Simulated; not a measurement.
## The (11-21) surface of WC-type WN in its 1x1 cell (cut with top plane W, bottom plane W), outermost plane spacing 0.64 Å in the ideal cut (one of several cuts of this face), with 1 W a cell over the bulk's ratio

Computed with PBE (plane waves to 420 eV, PAW).

Set-up: 17 atoms, N8W9, 10.3 Å thick at the start (thin: gaps and levels are the slab's own); mesh 10x10x1; 0.1 eV smearing; dipole correction on; all atoms relaxed; held to the start's symmetry, so lower structures may exist; no spin, no spin-orbit, no U.

| Quantity | Value |
|---|---|
| work function of the top face | 3.87 eV |
| energy released by relaxation | 0.77 eV |
| cost | very roughly 16 core-minutes |
